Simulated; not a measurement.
wurtzite CdSe, (0001) cell, strained to MgTe (held in plane at the lattice of MgTe): strain +5.16 and +5.16 % in plane, -4.29 % along the normal after relaxing.

```yaml
crystal:
  lattice:
    - [4.60912, 0.00000, 0.00000]
    - [-2.30456, 3.99161, 0.00000]
    - [0.00000, 0.00000, 6.84816]
  atoms:
    - { symbol: Cd, position: [0.33333, 0.66667, 0.99099] }
    - { symbol: Se, position: [0.33333, 0.66667, 0.38501] }
    - { symbol: Cd, position: [0.66667, 0.33333, 0.49099] }
    - { symbol: Se, position: [0.66667, 0.33333, 0.88501] }
```

Levels used, each named beside its values: PBE (plane waves to 420 eV, PAW); r2SCAN (plane waves to 500 eV, PAW); HSE06 (plane waves to 420 eV, PAW). Geometries and values that name no level are of the first. Spin–orbit coupling is left out; PBE gaps are too small against experiment. Its k-point mesh 9×9×5, Fermi–Dirac width 0.01 eV. HSE06 ran on meshes of its own (6×6×3); its edges and gaps are taken over the mesh and over extra points off it, mostly where PBE has its edges.

All levels ran on one geometry.

```json
[
 {"level": "PBE", "mesh": "9×9×5", "gap (eV)": "0.35", "valence edge over the mean potential (eV)": "0.03", "conduction edge (eV)": "0.38"},
 {"level": "r2SCAN", "mesh": "9×9×5", "gap (eV)": "0.80", "valence edge over the mean potential (eV)": "-0.25", "conduction edge (eV)": "0.55"},
 {"level": "HSE06", "mesh": "6×6×3", "gap (eV)": "___", "valence edge over the mean potential (eV)": "___", "conduction edge (eV)": "___"}
]
```

Problem. Fill in the missing entries.

Solution. 
- HSE06, gap (eV): 1.21
- HSE06, valence edge over the mean potential (eV): -0.52
- HSE06, conduction edge (eV): 0.69
